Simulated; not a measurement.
Terminations of the (100) face of zinc-blende AlP against the chemical potential of P. Δμ(P) runs from -1.26 eV (Al-rich) to 0 (P-rich), a span set by the bulk's formation energy; reservoirs: fcc Al, black phosphorus. Values are surface energies in J/m², without vibrational terms. Labels give the top and bottom planes; other terminations than these are not in the comparison. Both slabs are relaxed in 1×1 cells, which rules out the dimer reconstructions that lower the energy of real III–V (100) faces.

Calculation: PBE (plane waves to 420 eV, PAW).

```json
[
 {"Δμ(P) (eV)": "-1.26", "P / P (excess 1 P)": "2.77", "Al / Al (excess 1 Al)": "2.00"},
 {"Δμ(P) (eV)": "-1.01", "P / P (excess 1 P)": "2.64", "Al / Al (excess 1 Al)": "2.13"},
 {"Δμ(P) (eV)": "-0.76", "P / P (excess 1 P)": "2.51", "Al / Al (excess 1 Al)": "2.27"},
 {"Δμ(P) (eV)": "-0.51", "P / P (excess 1 P)": "2.37", "Al / Al (excess 1 Al)": "2.40"},
 {"Δμ(P) (eV)": "-0.25", "P / P (excess 1 P)": "2.24", "Al / Al (excess 1 Al)": "2.53"},
 {"Δμ(P) (eV)": "0.00", "P / P (excess 1 P)": "2.10", "Al / Al (excess 1 Al)": "2.67"}
]
```
